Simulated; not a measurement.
Faces of alpha tin at Δμ(Cl) = −1.6 eV, no H: the lowest computed structure of each face and its surface energy. Each slab's bottom is built like the top and closed by H; its share is half the symmetric H-closed slab's excess energy. Atoms count from the bulk crystal, ½ H2 and ½ Cl2 at 0 K; no zero-point or thermal terms; pairings within the small cells named, not the largest reconstructions. Small differences also carry the error of unlike k-meshes.

Level of theory: PBE (plane waves to 420 eV, PAW).

```csv
face,area of the 1x1 cell (Å²),structures tried,lowest structure,γ (J/m²)
(100),22.2,5,"1 pair of surface atoms bonded, Cl on every dangling bond",(withheld)
(110),31.3,3,Cl on every dangling bond,(withheld)
(111),19.2,2,Cl on every dangling bond,(withheld)
```

**Question.** Complete the blanks.

**Answer.** 
- (100), γ (J/m²): 0.40
- (110), γ (J/m²): 0.48
- (111), γ (J/m²): 0.36
